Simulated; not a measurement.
We consider NaBeH₃ (Pm-3m, No. 221, 5 atoms in the cell; start mp-23729), described by dielectric-dependent PBEsol hybrid (PAW).

Run with plane-wave cutoff 460 eV, 6×6×6 k mesh, Fermi–Dirac smearing 0.01 eV, exact-exchange fraction 0.181 as found, scalar-relativistic PAW data made under PBE.

Cell (relaxed with PBEsol):

```
CELL_PARAMETERS angstrom
      3.32559     0.00000     0.00000
      0.00000     3.32559     0.00000
      0.00000     0.00000     3.32559
ATOMIC_POSITIONS crystal
  Na 0.50000 0.50000 0.50000
  Be 0.00000 0.00000 0.00000
  H  0.50000 0.00000 0.00000
  H  0.00000 0.50000 0.00000
  H  0.00000 0.00000 0.50000
```

Question: Give the computed band gap and smallest direct gap on the k points sampled.

Answer: 
- band gap = 1.90 eV (on the SCF k mesh) (indirect)
- smallest direct gap on the k points sampled = 5.04 eV

Note: cell and atoms aren't relaxed at this level (pressure -0.5 GPa).

Static lattice: no zero-point or thermal effects.

A start named mp-… is a Materials Project structure, which need not be a measured phase.

The program is a code for electronic structure.
